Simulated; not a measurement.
Results of r²SCAN+rVV10 (PAW) for GaSe (R3m, No. 160, 4 atoms in the cell; start mp-11342; a measured phase of this formula has another space group).

Settings: plane-wave cutoff 560 eV, 10×10×10 k mesh, Fermi–Dirac smearing 0.01 eV, scalar-relativistic PAW data made under PBE.

Cell (relaxed at this level):

GaSe is modelled in the trigonal space group R3m, hexagonal axes (No. 160), Pearson symbol hR4. Conventional cell: a = b = 3.7552 Å, c = 24.0989 Å, α = β = 90.00°, γ = 120.00°. Ga1 on 3a is coordinated by 3 Se at 2.457 Å (trigonal pyramidal). Ga2 on 3a has 3 Se at 2.458 Å (trigonal pyramidal). Se1 on 3a has 3 Ga at 2.457 Å (trigonal pyramidal). Se2 on 3a has 3 Ga at 2.458 Å (trigonal pyramidal). (Neighbours: up to the widest gap in distance over summed covalent radii, below 1.35, at either atom; cation-cation and far metal-metal contacts left out.)
(The calculation used a cell of 4 atoms; values per cell refer to that cell.)

Task: What does this level give for the band gap and Γ–Γ gap?

Result: 
- band gap: 1.43 eV (on the SCF k mesh)
- Γ–Γ gap: 3.68 eV

Note: the relaxation could not lower the start's symmetry, so the cell can be a saddle point above a distorted one.

Spin–orbit coupling is not included.

Static lattice: no zero-point or thermal effects.

The result took about 6 core-minutes (a rough figure).

A start named mp-… is a Materials Project structure, which need not be a measured phase.
